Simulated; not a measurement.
Consider WS₂ in the 2H-MoS2 type structure (space group P6_3/mmc, No. 194; a = 3.1700 Å, c = 12.4918 Å; layered, stacked along the Cartesian z axis).

Calculations: plane-wave PAW DFT at the r2SCAN+rVV10 level (unnamed code 500 eV), without spin-orbit coupling.

For the base:

Volume per atom: 18.12 Å³
Band gap: 1.13 eV

The change: the layers are restacked (one layer a cell, next layer not shifted, start P-6m2; a/√3 is a third of the long diagonal of a hexagonal layer's cell, and shifts in brackets are in units of the in-plane vectors) and relaxed.

Starting cell:

```yaml
crystal:
  lattice:
    - [-1.58498, -2.74527, 0.00000]
    - [-1.58498, 2.74527, 0.00000]
    - [0.00000, 0.00000, -6.24590]
  atoms:
    - { symbol: S, position: [0.66667, 0.33333, 0.00000] }
    - { symbol: W, position: [0.33333, 0.66667, 0.74980] }
    - { symbol: S, position: [0.66667, 0.33333, 0.49960] }
```

**Question.** How does this affect the gap character, energy relative to the base, volume per atom and band gap?

**Answer.** The gap character (in this cell's own zone, which can be folded) comes out as indirect, A → k = (0.167, 0.167, 0) in the run's primitive reciprocal basis; the energy goes up by 24 meV/atom; the volume per atom increases by 1.68 Å³ to 19.80 Å³; the band gap goes up by 0.36 eV (1.13 eV → 1.49 eV).

Spin-orbit coupling, missing from the scalar runs, can matter with W. No phonon test of stability was made. k-point labels follow each cell's own Brillouin zone.
